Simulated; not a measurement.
## zinc-blende GaAs (0 0 1) on diamond (0 0 1) (film strained to the substrate, started from cuts of the bulks and a machine-learned relaxation; relaxed without spin polarisation, where it has no gap by band count; slabs C80 and As8Ga8, which can lie off the formulas)

A periodic stack without vacuum, zinc-blende GaAs (0 0 1) on diamond (0 0 1) (film strained to the substrate, started from cuts of the bulks and a machine-learned relaxation; relaxed without spin polarisation, where it has no gap by band count; slabs C80 and As8Ga8, which can lie off the formulas): substrate slab C80, film As8Ga8, surface cells [[-3, -1], [-1, -2]] and [[0, -1], [2, 1]], film strained by -1.7 and -1.7 %, outermost planes C/C and As/Ga as cut, which need not be the usual terminations and can put a slab off its formula.

The start was prepared with a machine-learned potential, and the result is one local minimum, with the in-plane cell held and forces under 0.04 eV/Å; the film can end far from its bulk form.

All values below come from PBE (plane waves to 420 eV, PAW). Scalar-relativistic, without spin–orbit coupling; PBE gaps are too small against experiment. Its k-point mesh 4×4×1, Fermi–Dirac width 0.05 eV.

* **interface area**: 31.9 Å²
* **period**: 26.74 Å
* **heights between the nearest atoms of the two slabs at the two interfaces**: 1.40 and 1.42 Å
* **C–Ga contacts across the interfaces within 1.22 times the sum of covalent radii**: 3, mean 2.05 Å
* **As–C contacts across the interfaces within 1.22 times the sum of covalent radii**: 3, mean 2.04 Å
* **two interfaces**: unlike, so that offsets are their mean
* **spin-polarised check at this geometry**: keeps a moment of 2.0 μB per cell, lowers the energy by 0.20 eV and opens a gap of 0.25 eV on the mesh, so the state without spin, from which the geometry and the slope below come, is not the ground state
* **slope of the mean potential energy in the substrate**: -1.8 MV/cm × e

```yaml
crystal:
  lattice:
    - [5.64674, -0.00009, 0.06581]
    - [-0.00010, 5.64709, 0.01673]
    - [0.88163, -1.61359, 26.74918]
  atoms:
    - { symbol: C, position: [0.80382, 0.61259, 0.05914] }
    - { symbol: C, position: [0.41903, 0.82235, 0.06088] }
    - { symbol: C, position: [0.61405, 0.21983, 0.06383] }
    - { symbol: C, position: [0.20002, 0.40575, 0.06419] }
    - { symbol: C, position: [0.01729, 0.03566, 0.06344] }
    - { symbol: C, position: [0.61920, 0.72335, 0.02822] }
    - { symbol: C, position: [0.26327, 0.00367, 0.03864] }
    - { symbol: C, position: [0.37522, 0.22741, 0.03950] }
    - { symbol: C, position: [0.98564, 0.43641, 0.03064] }
    - { symbol: C, position: [0.85068, 0.17680, 0.03194] }
    - { symbol: C, position: [0.89088, 0.34132, 0.13165] }
    - { symbol: C, position: [0.49276, 0.54048, 0.12964] }
    - { symbol: C, position: [0.70329, 0.93482, 0.13032] }
    - { symbol: C, position: [0.29922, 0.13765, 0.13188] }
    - { symbol: C, position: [0.09709, 0.73775, 0.12844] }
    - { symbol: C, position: [0.69369, 0.43371, 0.09676] }
    - { symbol: C, position: [0.30013, 0.62735, 0.09419] }
    - { symbol: C, position: [0.51791, 0.02632, 0.09880] }
    - { symbol: C, position: [0.09865, 0.23228, 0.10146] }
    - { symbol: C, position: [0.90951, 0.82935, 0.09381] }
    - { symbol: C, position: [0.78222, 0.65706, 0.19721] }
    - { symbol: C, position: [0.38294, 0.85571, 0.19710] }
    - { symbol: C, position: [0.58229, 0.25656, 0.19750] }
    - { symbol: C, position: [0.18204, 0.45772, 0.19716] }
    - { symbol: C, position: [0.98313, 0.05615, 0.19729] }
    - { symbol: C, position: [0.59024, 0.74668, 0.16355] }
    - { symbol: C, position: [0.19076, 0.94557, 0.16368] }
    - { symbol: C, position: [0.38976, 0.34877, 0.16414] }
    - { symbol: C, position: [0.98787, 0.54992, 0.16362] }
    - { symbol: C, position: [0.78961, 0.14734, 0.16436] }
    - { symbol: C, position: [0.86880, 0.37462, 0.26405] }
    - { symbol: C, position: [0.46878, 0.57458, 0.26404] }
    - { symbol: C, position: [0.66795, 0.97498, 0.26405] }
    - { symbol: C, position: [0.26825, 0.17487, 0.26403] }
    - { symbol: C, position: [0.06837, 0.77481, 0.26401] }
    - { symbol: C, position: [0.67629, 0.46553, 0.23071] }
    - { symbol: C, position: [0.27583, 0.66557, 0.23061] }
    - { symbol: C, position: [0.47470, 0.06565, 0.23066] }
    - { symbol: C, position: [0.07576, 0.26585, 0.23060] }
    - { symbol: C, position: [0.87499, 0.86594, 0.23066] }
    - { symbol: C, position: [0.75459, 0.69280, 0.33084] }
    - { symbol: C, position: [0.35377, 0.89318, 0.33081] }
    - { symbol: C, position: [0.55457, 0.29307, 0.33087] }
    - { symbol: C, position: [0.15511, 0.49268, 0.33077] }
    - { symbol: C, position: [0.95358, 0.09277, 0.33080] }
    - { symbol: C, position: [0.56130, 0.78391, 0.29745] }
    - { symbol: C, position: [0.16095, 0.98401, 0.29741] }
    - { symbol: C, position: [0.36177, 0.38370, 0.29742] }
    - { symbol: C, position: [0.96176, 0.58360, 0.29743] }
    - { symbol: C, position: [0.76121, 0.18389, 0.29743] }
    - { symbol: C, position: [0.84043, 0.41200, 0.39734] }
    - { symbol: C, position: [0.43837, 0.61353, 0.39785] }
    - { symbol: C, position: [0.64140, 0.00906, 0.39772] }
    - { symbol: C, position: [0.24020, 0.21048, 0.39716] }
    - { symbol: C, position: [0.04073, 0.81022, 0.39794] }
    - { symbol: C, position: [0.64682, 0.50311, 0.36430] }
    - { symbol: C, position: [0.24697, 0.70238, 0.36427] }
    - { symbol: C, position: [0.44787, 0.10151, 0.36418] }
    - { symbol: C, position: [0.04713, 0.30170, 0.36397] }
    - { symbol: C, position: [0.84764, 0.90099, 0.36434] }
    - { symbol: C, position: [0.72199, 0.72843, 0.46725] }
    - { symbol: C, position: [0.33070, 0.92978, 0.46749] }
    - { symbol: C, position: [0.52239, 0.32920, 0.46003] }
    - { symbol: C, position: [0.11599, 0.53401, 0.46508] }
    - { symbol: C, position: [0.93969, 0.12480, 0.46264] }
    - { symbol: C, position: [0.53327, 0.82021, 0.43290] }
    - { symbol: C, position: [0.13954, 0.01657, 0.43110] }
    - { symbol: C, position: [0.32785, 0.42240, 0.42991] }
    - { symbol: C, position: [0.92912, 0.62230, 0.43193] }
    - { symbol: C, position: [0.73619, 0.21858, 0.42949] }
    - { symbol: C, position: [0.77124, 0.35725, 0.52269] }
    - { symbol: C, position: [0.38212, 0.57328, 0.53126] }
    - { symbol: C, position: [0.65874, 0.13093, 0.52300] }
    - { symbol: C, position: [0.24423, 0.30892, 0.52956] }
    - { symbol: C, position: [0.01227, 0.86221, 0.53319] }
    - { symbol: C, position: [0.60860, 0.52128, 0.49713] }
    - { symbol: C, position: [0.21267, 0.73458, 0.50241] }
    - { symbol: C, position: [0.42571, 0.15212, 0.49773] }
    - { symbol: C, position: [0.02048, 0.33740, 0.49784] }
    - { symbol: C, position: [0.82639, 0.94367, 0.50000] }
    - { symbol: As, position: [0.53251, 0.18477, 0.69825] }
    - { symbol: As, position: [0.00001, 0.65635, 0.69364] }
    - { symbol: As, position: [0.10182, 0.11192, 0.58555] }
    - { symbol: As, position: [0.56631, 0.70775, 0.59112] }
    - { symbol: As, position: [0.47778, 0.22060, 0.92146] }
    - { symbol: As, position: [0.97415, 0.74244, 0.90830] }
    - { symbol: As, position: [0.00049, 0.20481, 0.80531] }
    - { symbol: As, position: [0.49624, 0.70333, 0.80543] }
    - { symbol: Ga, position: [0.76520, 0.93292, 0.75143] }
    - { symbol: Ga, position: [0.25268, 0.44778, 0.75021] }
    - { symbol: Ga, position: [0.29434, 0.89882, 0.65213] }
    - { symbol: Ga, position: [0.77477, 0.38254, 0.63069] }
    - { symbol: Ga, position: [0.73279, 0.94958, 0.97521] }
    - { symbol: Ga, position: [0.15948, 0.48102, 0.96346] }
    - { symbol: Ga, position: [0.25158, 0.98214, 0.85917] }
    - { symbol: Ga, position: [0.72143, 0.45474, 0.86066] }
```
